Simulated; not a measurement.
Consider KZnF3 in the cubic perovskite structure (space group Pm-3m, No. 221; a = 4.127 Å). Axes: x, y, z lie along the cube axes.

Structures relaxed with PBE (PAW, spin-orbit coupling left out).

Base:

Simulated powder pattern, Cu Kα1, λ = 1.54056 Å (kinematic, ideal powder, no thermal factors, no anomalous dispersion; the 8 strongest lines at most, above 2 %, up to 2θ = 90°):

```tsv
2θ (°)	I/Imax (%)	hkl
21.51	36	(100)
30.61	100	(110)
43.83	60	(200)
49.33	16	(210)
54.40	37	(211)
63.72	33	(220)
72.34	15	(310)
88.58	18	(321)
```

Modification: compressive biaxial strain of 1.80 % in the plane normal to [001], as in epitaxy on a mismatched substrate; the out-of-plane cell vector and the atoms relax.

After the change:

Simulated powder pattern, Cu Kα1, λ = 1.54056 Å (kinematic, ideal powder, no thermal factors, no anomalous dispersion; the 8 strongest lines at most, above 2 %, up to 2θ = 90°):

```json
[
 {"2θ (°)": "21.91", "I/Imax (%)": "34", "hkl": "(100)"},
 {"2θ (°)": "30.65", "I/Imax (%)": "100", "hkl": "(101)"},
 {"2θ (°)": "31.18", "I/Imax (%)": "48", "hkl": "(110)"},
 {"2θ (°)": "43.12", "I/Imax (%)": "32", "hkl": "(002)"},
 {"2θ (°)": "44.68", "I/Imax (%)": "57", "hkl": "(200)"},
 {"2θ (°)": "54.16", "I/Imax (%)": "19", "hkl": "(112)"},
 {"2θ (°)": "55.16", "I/Imax (%)": "36", "hkl": "(211)"},
 {"2θ (°)": "63.83", "I/Imax (%)": "33", "hkl": "(202)"}
]
```

The indices refer to the base's conventional cell; one index is shown for lines that coincide. The space group is now P4/mmm (No. 123).

Whether these cells are dynamically stable was not tested. Many cubic perovskites are stable only at high temperature; tilts and polar distortions were not tested.
